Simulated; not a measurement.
Structure of liquid or glassy (it is in mid-quench) Hf$_{18}$O$_{39}$Y$_{2}$ (periodic cell): The frame is taken from the quench, at a set temperature of 2392 K (mean kinetic temperature of the ramp that ends there 2482 K), run with the CHGNet potential and a short-range wall. O atoms were pushed apart under 1.9 Å during the dynamics, to hinder bonds among them. The volume is set by the preparation, not predicted. It is a model cell: composition and starting density were chosen by hand, and all elements were melted together. The stretch lasted under a few ps.

```
CELL_PARAMETERS angstrom
      9.17614     0.00000     0.00000
      0.00000     9.17614     0.00000
      0.00000     0.00000     9.17614
ATOMIC_POSITIONS crystal
  Hf 0.80592 0.84059 0.01262
  Hf 0.58906 0.55096 0.21274
  Hf 0.01908 0.99775 0.35487
  Hf 0.47882 0.88769 0.34058
  Hf 0.27651 0.34826 0.12540
  Hf 0.66294 0.33234 0.73781
  Hf 0.41835 0.55475 0.53178
  Hf 0.85845 0.32783 0.08866
  Hf 0.04405 0.64570 0.22453
  Hf 0.56407 0.14329 0.10970
  Hf 0.59742 0.99615 0.75355
  Hf 0.42841 0.19799 0.46915
  Hf 0.40658 0.63750 0.89274
  Hf 0.26875 0.24338 0.78964
  Hf 0.95722 0.01887 0.75576
  Hf 0.22851 0.84671 0.60754
  Hf 0.99085 0.41959 0.44364
  Hf 0.21283 0.91844 0.00269
  O  0.74465 0.14016 0.73923
  O  0.54507 0.54430 0.74998
  O  0.06075 0.41375 0.07178
  O  0.13181 0.85647 0.20220
  O  0.21737 0.71276 0.03478
  O  0.33609 0.37136 0.60329
  O  0.87458 0.59770 0.05144
  O  0.98417 0.92390 0.57018
  O  0.17169 0.08041 0.71076
  O  0.48192 0.21582 0.93913
  O  0.53323 0.66618 0.05570
  O  0.83529 0.48924 0.28727
  O  0.64703 0.36046 0.13696
  O  0.99147 0.92440 0.94961
  O  0.39020 0.21200 0.23699
  O  0.99443 0.20598 0.37580
  O  0.57436 0.07654 0.37351
  O  0.83213 0.46572 0.58707
  O  0.61013 0.92813 0.99639
  O  0.34382 0.42735 0.93157
  O  0.21283 0.16606 0.02621
  O  0.34827 0.87015 0.81838
  O  0.83291 0.39755 0.89148
  O  0.29952 0.02670 0.45678
  O  0.28363 0.64087 0.66258
  O  0.77614 0.85454 0.74231
  O  0.61856 0.69857 0.35512
  O  0.87918 0.91409 0.20919
  O  0.36988 0.94423 0.12599
  O  0.16246 0.48975 0.31912
  O  0.39744 0.50038 0.29016
  O  0.10076 0.33036 0.71577
  O  0.49952 0.88826 0.58960
  O  0.47972 0.16386 0.66945
  O  0.02354 0.71771 0.79361
  O  0.79908 0.12496 0.03981
  O  0.31858 0.75171 0.44165
  O  0.61169 0.37974 0.53357
  O  0.02401 0.62726 0.50188
  Y  0.77303 0.66833 0.60506
  Y  0.04844 0.51638 0.86286
```

The numbers are results of PBE, scalar-relativistic without spin-orbit coupling (plane waves to 420 eV, PAW), not measurements. Sampling: the zone centre alone; Fermi-Dirac width 0.1 eV; no spin polarisation.

What static pressure (without the ions' kinetic part) does the frame have on this sampling and cutoff?

6.02 GPa

Which atoms bear the largest forces, and how large is the r.m.s. force component?

O47 (6.72 eV/Å along [0.77, 0.12, 0.62]), Hf11 (6.72 eV/Å along [-0.67, -0.67, 0.31]), O23 (6.17 eV/Å along [0.10, -0.96, -0.25]), O27 (4.97 eV/Å along [-0.38, -0.92, 0.03]), O22 (4.89 eV/Å along [-0.38, 0.24, 0.89]), O25 (4.86 eV/Å along [0.00, 0.99, 0.15]), O19 (4.70 eV/Å along [0.97, -0.15, -0.19]), O45 (4.36 eV/Å along [0.01, 0.71, 0.71]). The r.m.s. component is 1.82 eV/Å.
